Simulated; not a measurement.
Starting geometry of a relaxation of a model of amorphous Si36N48 on rock-salt TiN (001), as a machine-learned potential (CHGNet) left it. It is a model cell: composition and starting density were chosen by hand.

```yaml
crystal:
  lattice:
    - [9.00904, 0.00000, 0.00000]
    - [0.00000, 9.00904, 0.00000]
    - [0.00000, 0.00000, 20.49230]
  atoms:
    - { symbol: N, position: [0.99351, 0.00389, 0.01660] }
    - { symbol: N, position: [0.00221, 0.34039, 0.99002] }
    - { symbol: N, position: [0.99305, 0.67413, 0.02080] }
    - { symbol: N, position: [0.31718, 0.00496, 0.01336] }
    - { symbol: N, position: [0.33345, 0.34322, 0.01727] }
    - { symbol: N, position: [0.33363, 0.67410, 0.01648] }
    - { symbol: N, position: [0.66536, 0.00524, 0.01847] }
    - { symbol: N, position: [0.66795, 0.32600, 0.00515] }
    - { symbol: N, position: [0.66757, 0.67125, 0.99891] }
    - { symbol: N, position: [0.16360, 0.17266, 0.11599] }
    - { symbol: N, position: [0.16349, 0.50342, 0.11867] }
    - { symbol: N, position: [0.16320, 0.83681, 0.11762] }
    - { symbol: N, position: [0.49582, 0.17061, 0.11763] }
    - { symbol: N, position: [0.50022, 0.50271, 0.11496] }
    - { symbol: N, position: [0.49717, 0.83735, 0.11391] }
    - { symbol: N, position: [0.83154, 0.17190, 0.11745] }
    - { symbol: N, position: [0.82975, 0.50062, 0.11633] }
    - { symbol: N, position: [0.82828, 0.83602, 0.11813] }
    - { symbol: N, position: [0.99697, 0.00416, 0.22248] }
    - { symbol: N, position: [0.99991, 0.33286, 0.22109] }
    - { symbol: N, position: [0.99842, 0.66564, 0.22252] }
    - { symbol: N, position: [0.33294, 0.00008, 0.22157] }
    - { symbol: N, position: [0.33354, 0.33595, 0.22349] }
    - { symbol: N, position: [0.33045, 0.66516, 0.22244] }
    - { symbol: N, position: [0.66535, 0.00299, 0.22329] }
    - { symbol: N, position: [0.66475, 0.33392, 0.22363] }
    - { symbol: N, position: [0.66299, 0.66757, 0.22021] }
    - { symbol: N, position: [0.17891, 0.16808, 0.32000] }
    - { symbol: N, position: [0.16313, 0.48616, 0.33656] }
    - { symbol: N, position: [0.16116, 0.82666, 0.31962] }
    - { symbol: N, position: [0.50105, 0.16608, 0.32574] }
    - { symbol: N, position: [0.49272, 0.49910, 0.32177] }
    - { symbol: N, position: [0.49469, 0.83007, 0.31929] }
    - { symbol: N, position: [0.83142, 0.18395, 0.34311] }
    - { symbol: N, position: [0.83508, 0.49953, 0.31534] }
    - { symbol: N, position: [0.82942, 0.82695, 0.32064] }
    - { symbol: Ti, position: [0.16063, 0.18526, 0.01179] }
    - { symbol: Ti, position: [0.17315, 0.51754, 0.01261] }
    - { symbol: Ti, position: [0.15221, 0.83423, 0.02039] }
    - { symbol: Ti, position: [0.49523, 0.16595, 0.02034] }
    - { symbol: Ti, position: [0.49205, 0.49732, 0.01445] }
    - { symbol: Ti, position: [0.49551, 0.84663, 0.00896] }
    - { symbol: Ti, position: [0.83333, 0.15995, 0.01682] }
    - { symbol: Ti, position: [0.84186, 0.50398, 0.01998] }
    - { symbol: Ti, position: [0.83030, 0.84131, 0.02192] }
    - { symbol: Ti, position: [0.99708, 0.00630, 0.12053] }
    - { symbol: Ti, position: [0.99978, 0.33642, 0.11994] }
    - { symbol: Ti, position: [0.99793, 0.66809, 0.12111] }
    - { symbol: Ti, position: [0.32904, 0.00386, 0.11797] }
    - { symbol: Ti, position: [0.32969, 0.33952, 0.11884] }
    - { symbol: Ti, position: [0.33311, 0.66920, 0.11798] }
    - { symbol: Ti, position: [0.66185, 0.00382, 0.12038] }
    - { symbol: Ti, position: [0.66408, 0.33457, 0.11745] }
    - { symbol: Ti, position: [0.66104, 0.66928, 0.11627] }
    - { symbol: Ti, position: [0.17205, 0.16776, 0.22159] }
    - { symbol: Ti, position: [0.16790, 0.49940, 0.22460] }
    - { symbol: Ti, position: [0.16601, 0.83308, 0.22090] }
    - { symbol: Ti, position: [0.49716, 0.17084, 0.22407] }
    - { symbol: Ti, position: [0.49906, 0.50044, 0.22161] }
    - { symbol: Ti, position: [0.49802, 0.83292, 0.22005] }
    - { symbol: Ti, position: [0.82882, 0.16924, 0.22349] }
    - { symbol: Ti, position: [0.82802, 0.50235, 0.21926] }
    - { symbol: Ti, position: [0.82816, 0.83398, 0.22199] }
    - { symbol: Ti, position: [0.01278, 0.99162, 0.32433] }
    - { symbol: Ti, position: [0.00253, 0.32726, 0.31732] }
    - { symbol: Ti, position: [0.98266, 0.67108, 0.32630] }
    - { symbol: Ti, position: [0.32905, 0.99446, 0.33067] }
    - { symbol: Ti, position: [0.35462, 0.32340, 0.34565] }
    - { symbol: Ti, position: [0.33184, 0.66291, 0.32444] }
    - { symbol: Ti, position: [0.65309, 0.98886, 0.32652] }
    - { symbol: Ti, position: [0.66797, 0.35178, 0.33024] }
    - { symbol: Ti, position: [0.65703, 0.66171, 0.33979] }
    - { symbol: Si, position: [0.20395, 0.23222, 0.83580] }
    - { symbol: Si, position: [0.94226, 0.43055, 0.76332] }
    - { symbol: Si, position: [0.55266, 0.92465, 0.71344] }
    - { symbol: Si, position: [0.79097, 0.12787, 0.79907] }
    - { symbol: Si, position: [0.68472, 0.44957, 0.58079] }
    - { symbol: Si, position: [0.43831, 0.48942, 0.84085] }
    - { symbol: Si, position: [0.27284, 0.09211, 0.70366] }
    - { symbol: Si, position: [0.65487, 0.87260, 0.48112] }
    - { symbol: Si, position: [0.28637, 0.99891, 0.92688] }
    - { symbol: Si, position: [0.90756, 0.85020, 0.57363] }
    - { symbol: Si, position: [0.79212, 0.81003, 0.79904] }
    - { symbol: Si, position: [0.12169, 0.92163, 0.80905] }
    - { symbol: Si, position: [0.41329, 0.97470, 0.57549] }
    - { symbol: Si, position: [0.45634, 0.68089, 0.71821] }
    - { symbol: Si, position: [0.82964, 0.59942, 0.47104] }
    - { symbol: Si, position: [0.95838, 0.32571, 0.52333] }
    - { symbol: Si, position: [0.72551, 0.11417, 0.56881] }
    - { symbol: Si, position: [0.16178, 0.37771, 0.64131] }
    - { symbol: Si, position: [0.78042, 0.66082, 0.68829] }
    - { symbol: Si, position: [0.10878, 0.08871, 0.58898] }
    - { symbol: Si, position: [0.48842, 0.81225, 0.85091] }
    - { symbol: Si, position: [0.69037, 0.61752, 0.91733] }
    - { symbol: Si, position: [0.94504, 0.95529, 0.68834] }
    - { symbol: Si, position: [0.36609, 0.61534, 0.58531] }
    - { symbol: Si, position: [0.84583, 0.10880, 0.42461] }
    - { symbol: Si, position: [0.12556, 0.66494, 0.70317] }
    - { symbol: Si, position: [0.43971, 0.33961, 0.73702] }
    - { symbol: Si, position: [0.00660, 0.41913, 0.90810] }
    - { symbol: Si, position: [0.13862, 0.51900, 0.42208] }
    - { symbol: Si, position: [0.67804, 0.32523, 0.69075] }
    - { symbol: Si, position: [0.69921, 0.32997, 0.91773] }
    - { symbol: Si, position: [0.19242, 0.69018, 0.86564] }
    - { symbol: Si, position: [0.50709, 0.53115, 0.46047] }
    - { symbol: Si, position: [0.28220, 0.32396, 0.50870] }
    - { symbol: Si, position: [0.15478, 0.00311, 0.47246] }
    - { symbol: Si, position: [0.36263, 0.78327, 0.46423] }
    - { symbol: N, position: [0.68827, 0.98656, 0.76316] }
    - { symbol: N, position: [0.83701, 0.63129, 0.76759] }
    - { symbol: N, position: [0.75751, 0.17841, 0.87693] }
    - { symbol: N, position: [0.44181, 0.83262, 0.76952] }
    - { symbol: N, position: [0.03606, 0.26450, 0.59722] }
    - { symbol: N, position: [0.54120, 0.74219, 0.44689] }
    - { symbol: N, position: [0.37787, 0.65781, 0.86742] }
    - { symbol: N, position: [0.84665, 0.47604, 0.53535] }
    - { symbol: N, position: [0.82823, 0.48481, 0.91078] }
    - { symbol: N, position: [0.06308, 0.48332, 0.69993] }
    - { symbol: N, position: [0.42505, 0.00867, 0.66041] }
    - { symbol: N, position: [0.30279, 0.66375, 0.66634] }
    - { symbol: N, position: [0.61420, 0.75845, 0.67716] }
    - { symbol: N, position: [0.15388, 0.87298, 0.89095] }
    - { symbol: N, position: [0.02152, 0.04434, 0.41860] }
    - { symbol: N, position: [0.14074, 0.73731, 0.78179] }
    - { symbol: N, position: [0.82275, 0.27759, 0.74440] }
    - { symbol: N, position: [0.10898, 0.35668, 0.47020] }
    - { symbol: N, position: [0.11897, 0.01929, 0.66659] }
    - { symbol: N, position: [0.13130, 0.55497, 0.91414] }
    - { symbol: N, position: [0.70550, 0.98588, 0.41969] }
    - { symbol: N, position: [0.95334, 0.76077, 0.65889] }
    - { symbol: N, position: [0.27274, 0.12172, 0.53971] }
    - { symbol: N, position: [0.79657, 0.76746, 0.51660] }
    - { symbol: N, position: [0.83153, 0.18566, 0.50278] }
    - { symbol: N, position: [0.30015, 0.94034, 0.42961] }
    - { symbol: N, position: [0.30320, 0.61577, 0.43575] }
    - { symbol: N, position: [0.65694, 0.26457, 0.60903] }
    - { symbol: N, position: [0.53242, 0.54214, 0.54982] }
    - { symbol: N, position: [0.48585, 0.52079, 0.75832] }
    - { symbol: N, position: [0.22349, 0.07389, 0.78552] }
    - { symbol: N, position: [0.73609, 0.49479, 0.65848] }
    - { symbol: N, position: [0.35083, 0.79742, 0.55063] }
    - { symbol: N, position: [0.45837, 0.94121, 0.90850] }
    - { symbol: N, position: [0.56220, 0.46524, 0.90309] }
    - { symbol: N, position: [0.04004, 0.34317, 0.82876] }
    - { symbol: N, position: [0.94055, 0.96212, 0.78231] }
    - { symbol: N, position: [0.26068, 0.45264, 0.57525] }
    - { symbol: N, position: [0.58417, 0.99848, 0.54024] }
    - { symbol: N, position: [0.41451, 0.35035, 0.44938] }
    - { symbol: N, position: [0.29392, 0.27977, 0.68703] }
    - { symbol: N, position: [0.98584, 0.62914, 0.42578] }
    - { symbol: N, position: [0.67856, 0.76464, 0.86380] }
    - { symbol: N, position: [0.68431, 0.51571, 0.42314] }
    - { symbol: N, position: [0.05858, 0.93785, 0.54105] }
    - { symbol: N, position: [0.36560, 0.32214, 0.81863] }
    - { symbol: N, position: [0.82754, 0.99535, 0.62089] }
    - { symbol: N, position: [0.20431, 0.16520, 0.91281] }
```

These are PBE, scalar-relativistic without spin-orbit coupling (plane waves to 420 eV, PAW) values and carry that method's errors. Sampling: a 2×2×1 Γ-centred mesh; Fermi-Dirac width 0.1 eV; no spin polarisation. The cell may change along c alone.

Neighbours within N-N 1.70 Å, N-Ti 2.70 Å, N-Si 2.24 Å, Ti-Ti 3.12 Å, Ti-Si 2.78 Å, Si-Si 2.60 Å count as bonded. Two cations that share two anions don't count as bonded, nor two that share one unless they lie closer than Ti-Ti 3.04 Å, Ti-Si 2.71 Å, Si-Si 2.38 Å.

Problem. What does the relaxation do?

Solution. The energy falls by 19 meV/atom in 29 steps, and the largest force component goes from 0.85 to 0.025 eV/Å. The calculation finished and met its thresholds. The volume changes by -0.3 %, to 1657.5 Å³ (the energy change holds a step of up to some meV/atom where a fresh plane-wave basis is taken at the new cell). Stress components of up to 0.8 GPa stay. Mean coordination at one set of cut-offs (metal atoms count anions alone where O, N, F or Cl are present; crystal and film together): N 4.24 to 4.24, Ti 5.92 to 5.89, Si 4.03 to 4.11.

Problem. Which 6 atoms move most, and how (Å, apart from the cell's own change and a common shift)?

Solution. 
```tsv
atom	dx	dy	dz
N109	0.22	0.48	-0.79
N110	0.30	-0.36	0.19
Si92	-0.46	-0.08	0.10
Si95	-0.42	0.11	0.12
Si83	0.12	-0.41	-0.07
N155	0.20	0.16	-0.26
```
